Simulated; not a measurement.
Take BaF₂ in the fluorite structure (space group Fm-3m, No. 225; a = 6.137 Å) as the base. Axes: x, y, z lie along the cube axes.

Level of theory: PBEsol, PAW, 420 eV (spin-orbit coupling left out).

Free-standing slabs (3 atom(s) a layer) normal to [111] with 15 Å of vacuum; in-plane cell held at bulk.

One change was made to it. Results:

The band gap decreases by 0.512 eV to 6.31 eV; the gap character is indirect, K–Γ (50 % along) → Γ.

**Question.** What was done to the base?
A) 1 layer
B) 5 layers
C) 3 layers

**Answer.** C, 3 layers. For comparison, the band gap in the other runs: 1 layer gives 5.88 eV; 5 layers gives 6.36 eV.

No phonon test of stability was made. k-point labels follow each cell's own Brillouin zone.
